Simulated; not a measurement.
The reference is CdS in the zinc blende structure (space group F-43m, No. 216).

```xyz
2
Lattice="0.0000 2.9633 2.9633 2.9633 0.0000 2.9633 2.9633 2.9633 0.0000" Properties=species:S:1:pos:R:3 pbc="T T T"
Cd     0.0000     0.0000     0.0000
S      1.4817     1.4817     1.4817
```

Cartesian axes are those of the cell as printed.

Computed with DFT with PBE, PAW potentials and a 420 eV plane-wave cutoff, scalar-relativistic without spin-orbit coupling.

For the base:

```
Property   Result
--------  -------
Band gap  1.04 eV
```

Perturbation: tensile biaxial strain of 0.50 % in the plane normal to [001], as in epitaxy on a mismatched substrate; the out-of-plane cell vector and the atoms relax.

Question: Estimate the effect on the band gap and in-plane stress.

Answer: The band gap drops by 0.03 eV to 1.01 eV; the mean in-plane stress (compression positive) is -0.2 GPa.

Whether these cells are dynamically stable was not tested.
